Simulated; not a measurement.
The reference is MoSi2 (space group I4/mmm, No. 139).

```
MoSi2
1.0
   -1.60846     1.60846     3.93652
    1.60846    -1.60846     3.93652
    1.60846     1.60846    -3.93652
Mo Si
1 2
Direct
  0.00000   0.00000   0.00000
  0.33511   0.33511   0.00000
  0.66489   0.66489   0.00000
```

Cartesian axes are those of the cell as printed.

Calculations: DFT with PBE, PAW potentials and a 420 eV plane-wave cutoff, without spin-orbit coupling.

Strains are applied to the cell and any free atomic positions relax; under biaxial strain the out-of-plane vector relaxes too; under stress the whole cell relaxes.

One change was made to it. Results:

The shortest interatomic distance is still 2.596 Å; the energy grows by 0.3 meV/atom; the band gap is still zero.

**Question.** Which of these changes matches the shifts?
A) isotropic strain +5.74 %
B) tensor shear ε_yz = −0.32 %
C) uniaxial strain ε_xx = −4.31 %
D) biaxial strain −3.56 %, plane normal [001], relaxed out of plane
E) uniaxial stress, 8 GPa tension along z

**Answer.** B, tensor shear ε_yz = −0.32 %. For comparison, the energy relative to the base in the other runs: biaxial strain −3.56 %, plane normal [001], relaxed out of plane gives +55 meV/atom; isotropic strain +5.74 % gives +0.211 eV/atom; uniaxial stress, 8 GPa tension along z gives +6.5 meV/atom; uniaxial strain ε_xx = −4.31 % gives +33 meV/atom.

Without a gap, meshes like the base's 20×20×20 leave anisotropic stresses uncertain by several tenths of a GPa, and small strain energies with them. Beyond what the load breaks, stability against distortions was not tested. The final runs are not spin-polarised.
